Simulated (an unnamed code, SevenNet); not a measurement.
## SiO₂ (Fd-3m, No. 227, 6 atoms in the cell; start mp-8352; a measured phase of this formula has another space group): bulk modulus B0 by level of theory

No measured value is used here.

| level (code) | value (GPa) | cell (Å³/atom) |
|---|---|---|
| SevenNet-l3i5 | 146 | 17.29 |
| LDA (unnamed code) | 157 | 16.75 |
| PBE (unnamed code) | 146 | 17.31 |
| PBEsol (unnamed code) | [?] | 17.10 |
| r²SCAN (unnamed code) | 158 | 16.90 |

**Question.** Complete the blanks.

**Answer.** 
- PBEsol (unnamed code), value (GPa): 150

SevenNet-l3i5, LDA, PBE, PBEsol, r²SCAN: the relaxation could not lower the start's symmetry, so the cell can be a saddle point above a distorted one. LDA, PBE, PBEsol, r²SCAN: the bulk modulus is −V dP/dV from two relaxed cells at ±2 % in volume. Each level is taken at its own relaxed cell. Cutoffs differ between the levels. The unnamed code's density-functional and Hartree–Fock values are scalar-relativistic unless marked +SOC, with PAW data made under PBE.

Machine-learned potentials (SevenNet-l3i5) are trained on DFT data: a solid inside that data is no test of them.

A start named mp-… is a Materials Project structure, which need not be a measured phase.
